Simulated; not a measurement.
Slab thickness and the (110) surface of RuAl: the same face, mesh and vacuum, all atoms relaxed in the 1x1 cell under the symmetry of the ideal cut; the real face may buckle or reconstruct.

Calculation: PBE (plane waves to 420 eV, PAW).

| atoms | thickness (Å) | γ (J/m²) | work function, top face (eV) | rough cost |
|---|---|---|---|---|
| 12 | 10.6 | ? | 4.72 | about 5 core-minutes (a rough figure) |
| 14 | 12.7 | 2.23 | 4.72 | about 3 core-minutes (a rough figure) |
| 16 | 14.8 | 2.24 | 4.72 | roughly 6 core-minutes |
| 20 | 19.1 | 2.23 | 4.72 | about 9 core-minutes (a rough figure) |
| 32 | 31.8 | 2.23 | 4.72 | very roughly 18 core-minutes |

### Question
Some entries are withheld; supply them.

### Answer

- 12, γ (J/m²): 2.25
